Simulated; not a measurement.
## MoS2: pressure series

The reference is MoS2 in the 3R-MoS2 type structure (space group R3m, No. 160; a = 3.1156 Å, c = 17.3564 Å (hexagonal axes); layered, stacked along the Cartesian z axis).

Cell and atoms are relaxed at each pressure.

All numbers come from PBEsol-D3(BJ) (plane waves to 420 eV, PAW, scalar-relativistic without spin-orbit coupling).

```json
[
 {"change": "base", "band gap": "0.50 eV", "shortest interatomic distance": "2.380 Å"},
 {"change": "pressure −1 GPa", "band gap": "0.58 eV", "shortest interatomic distance": "2.383 Å"},
 {"change": "pressure 3 GPa", "band gap": "0.33 eV", "shortest interatomic distance": "2.371 Å"},
 {"change": "pressure 7 GPa", "band gap": "0.15 eV", "shortest interatomic distance": "2.360 Å"},
 {"change": "pressure 15 GPa", "band gap": "zero", "shortest interatomic distance": "2.341 Å"},
 {"change": "pressure 30 GPa", "band gap": "zero", "shortest interatomic distance": "2.312 Å"},
 {"change": "pressure 50 GPa", "band gap": "zero", "shortest interatomic distance": "2.282 Å"},
 {"change": "pressure 75 GPa", "band gap": "zero", "shortest interatomic distance": "2.252 Å"},
 {"change": "pressure 100 GPa", "band gap": "zero", "shortest interatomic distance": "2.229 Å"}
]
```

The mesh was chosen for an insulator and is coarse for the gapless case. Load acts through the strain it causes; cell and atoms are relaxed under it. Whether these cells are dynamically stable was not tested. No other phases were tried under pressure. The final runs are not spin-polarised. A zero or small gap of MoS2 under pressure 7 GPa, MoS2 under pressure 15 GPa and MoS2 under pressure 30 GPa can be the functional's error rather than a property of the material.

The program is a quantum-chemistry and plane-wave code.
